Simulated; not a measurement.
# What holes 3.0×10^21 cm⁻³ does to MoSe2

Consider MoSe2 (space group P6_3/mmc, No. 194; a = 3.305 Å, c = 13.096 Å; layered, stacked along the Cartesian z axis).

The change: 0.372 holes added to each cell, a density of 3.0×10^21 cm⁻³, with a uniform compensating background at fixed cell and a 300 K Fermi–Dirac width.

The values are results of DFT with r2SCAN+rVV10, PAW potentials and a 500 eV plane-wave cutoff, scalar-relativistic without spin-orbit coupling, not measurements. Γ-centred 16×16×4 mesh, Fermi–Dirac width 0.0259 eV.

| quantity | base | changed | shift |
|---|---|---|---|
| gap between the host's bands | 0.99 eV | 1.01 eV | +0.02 eV |
| gap character | indirect, Γ → k = (0.188, 0.188, 0) in the run's primitive reciprocal basis | indirect, Γ → k = (0.188, 0.188, 0) in the run's primitive reciprocal basis | – |
| Fermi level relative to the doped band's edge (positive inside the band; to 0.05 eV) | – | +0.55 eV | – |

Charged cell with a jellium background: band edges are those of the host's band count, energies are not comparable with the neutral cell, and many-body gap narrowing is missing. Whether these cells are dynamically stable was not tested.
